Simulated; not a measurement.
Start from SnS in the rock salt structure (space group Fm-3m, No. 225; a = 5.744 Å). Axes: x, y, z lie along the cube axes.

Level of theory: Kohn–Sham DFT with the PBEsol functional, run with PAW and 420 eV plane waves, no spin-orbit coupling.

Base values:

| Property | Value |
|---|---|
| Shortest interatomic distance | 2.872 Å |

One thing is altered: a free-standing slab of 6 layers (12 atoms, 2 a layer) is cut normal to the z axis, with 15 Å of vacuum and the in-plane cell held at bulk.

**Question.** What happens to the excess energy per area of both faces, change of the spacing d12 from its bulk value of 2.872 Å, shortest interatomic distance and change of the spacing d23 from its bulk value of 2.872 Å?

**Answer.** The excess energy per area of both faces (relaxed slab less rock salt bulk energy, over the cell's area) comes out as 0.28 J/m²; the change of the spacing d12 from its bulk value of 2.872 Å is -9.6 %; the shortest interatomic distance drops by 0.2764 Å to 2.595 Å; the change of the spacing d23 from its bulk value of 2.872 Å amounts to +16.2 %.

The layers pair up into bilayers, so the slab doesn't keep the rock salt structure inside. The excess energy includes the gain from this distortion and isn't simply twice a surface energy of rock salt SnS. It also carries the mismatch between the slab's and the bulk's meshes. The slab kept the tetragonal symmetry of its start (P4/nmm), so atoms moved only along z. In-plane shifts like those in orthorhombic SnS, the stable form, weren't tried and could lower the energy and change the spacings. No phonon test of stability was made.
